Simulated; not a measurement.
Start from MgO in the rock salt structure (space group Fm-3m, No. 225; a = 4.204 Å).

The other end (x = 1) is SrO in the rock salt structure (space group Fm-3m, No. 225): 17.17 Å³/atom, gap 3.80 eV.

Calculations: r2SCAN (PAW, spin-orbit coupling left out).

Sr replaces a fraction x of Mg; each row is one arrangement (x, atoms in the cell, starting space group or random), fully relaxed.

One change was made to it. Results:

The mean first-shell distances comes out as Mg–O 2.254 Å (end compound 2.102 Å), Sr–O 2.356 Å (end compound 2.580 Å); the band gap drops by 2.69 eV, from 5.68 eV to 2.99 eV; the mixing energy is +0.281 eV/atom.

Task: Name the change that was made.
A) x(Sr) = 0.75, 8 atoms, P4/mmm
B) x(Sr) = 0.5, 8 atoms, C2/m
C) x(Sr) = 0.5, 8 atoms, I4_1/amd
D) x(Sr) = 0.25, 8 atoms, P4/mmm
E) x(Sr) = 0.333, 6 atoms, Immm

Result: D, x(Sr) = 0.25, 8 atoms, P4/mmm. For comparison, the band gap in the other runs: x(Sr) = 0.75, 8 atoms, P4/mmm gives 3.66 eV; x(Sr) = 0.5, 8 atoms, I4_1/amd gives 4.10 eV; x(Sr) = 0.333, 6 atoms, Immm gives 4.13 eV; x(Sr) = 0.5, 8 atoms, C2/m gives 4.01 eV.

Each cell is one ordered arrangement of few atoms, which overstates ordering effects compared with a random alloy. Gaps are Kohn–Sham eigenvalue differences; semilocal functionals usually give less than the measured gap. Stability against distortions was not tested.
